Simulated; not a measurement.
Model: Si(100) 2x1 dimer surface, one row of 4 dimers, 5 layers, bottom layer H-capped and fixed, every top atom capped by H; cell 7.7 x 15.3 Å; H removed to leave two neighbouring bare sites; about 5 Å thick over its heavy atoms, 24 atoms held; the lower dihydride is canted and the layers over it are shifted sideways by a few tenths of an Å, alike in all states. Level of theory: PBE-D3(BJ) (plane waves to 420 eV, PAW). k mesh 2 x 1 x 1. The slab states were run without spin polarisation. Slab thickness, cell and mesh are as stated and are not converged limits. Energies are static: no zero-point or thermal part. Relaxed states are local minima reached from one prepared geometry each.

One BCl3 a cell is brought to Si(100)-2x1:H with two neighbouring bare sites. Relaxed result near the molecule:

```
atom    x (Å)   y (Å)   z (Å)
------  -----  ------  ------
H(31)   4.616   4.395   9.005
Si(32)  9.349   8.313   7.561
Si(34)  4.101   8.300   7.634
H(61)   4.650  12.218   8.995
B(a0)   4.567   8.308   9.592
Cl(a1)  4.218   9.733  10.552
Cl(a2)  5.243   6.906  10.392
Cl(a3)  8.540   8.278   9.495
```

Task: What is the energy change on arrival against the free BCl3 and the slab before, and how much of it is dispersion?

Result: -2.34 eV (negative: bound); the D3 term gives -0.36 eV of it. Bonds to the surface: Si(32)-Cl(a3) 2.10 Å, Si(34)-B(a0) 2.01 Å. A bond of the molecule or of the site has already stretched, broken or formed on arrival.
